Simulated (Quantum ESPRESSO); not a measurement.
# Convergence series on Er (P6_3/mmc, 2 atoms in the cell)

```
CELL_PARAMETERS angstrom
      3.59675     0.00000     0.00000
     -1.79838     3.11488     0.00000
      0.00000     0.00000     5.51964
ATOMIC_POSITIONS crystal
  Er 0.33333 0.66667 0.25000
  Er 0.66667 0.33333 0.75000
```
Moments meant for the start (each program seeds them in its own way; μB, in the order of the atoms Er Er): 3.0 3.0.

Method of the run: PBE, SSSP 1.1.2 efficiency (PBE) pseudopotentials (plane waves; Quantum ESPRESSO).

The starting cell comes from a database of computed structures (which also holds hypothetical and non-ambient phases and stackings), without a prior relaxation at this level. Its lattice was rescaled by a random factor within 2.5 % of one. The magnetic order is the one reached from the typed start; others were not searched systematically. With U or open f shells several self-consistent states can exist. The f electrons are in the valence without U or exact exchange, which can misplace them near the Fermi level. Spin-orbit terms, which matter for f shells, are left out.

Held fixed: occupations = smearing; smearing = cold; degauss = 0.0036749 Ry; nspin = 2; potentials = {Er: Er.GGA-PBE-paw-v1.0.UPF}; K_POINTS = automatic 8 8 4 0 0 0; conv_thr = 1e-10 Ry; mixing_beta = 0.4. Moved along with it: ecutrho.

ΔF is the free energy per atom less that of the last row (57 Ry). The runs did not all reach the same electronic state: those at 20, 30 and 40 Ry have a net moment near 2.5 μB/atom, against 2.76 or 2.77 at 25, 35, 45 and 50 Ry. From 25 Ry on, the ups and downs in ΔF between these two groups come largely from the change of state, not from the cutoff. The pressure carries both effects: at nearly the same moment it still rises from -4.84 GPa at 20 Ry to 0.07 GPa at 30 Ry.

```tsv
ecutwfc	ΔF (meV/atom)	pressure (GPa)	size of the net moment (μB/atom)	plane waves	iterations
20 Ry	444.4	-4.84	2.53	643	39
25 Ry	146.5	1.48	2.77	905	46
30 Ry	256.6	0.07	2.52	1174	39
35 Ry	23.5	1.61	2.76	1478	44
40 Ry	185.2	1.57	2.51	1796	35
45 Ry	7.3	2.40	2.76	2177	44
50 Ry	4.0	2.30	2.76	2519	45
57 Ry	0.00	2.28	2.71	3074	96
```

Energy within 5 meV/atom of the last row: from ecutwfc = 50 Ry on; the one before it is off by 7.3 meV/atom. This does not prove convergence: the last row has a slightly different moment (2.71 against 2.76 μB/atom) and took 96 iterations, so it may be in yet another state, and differences of a few meV/atom from it need not come from the cutoff alone. A sound test would hold all runs in the same state and go to higher cutoffs.
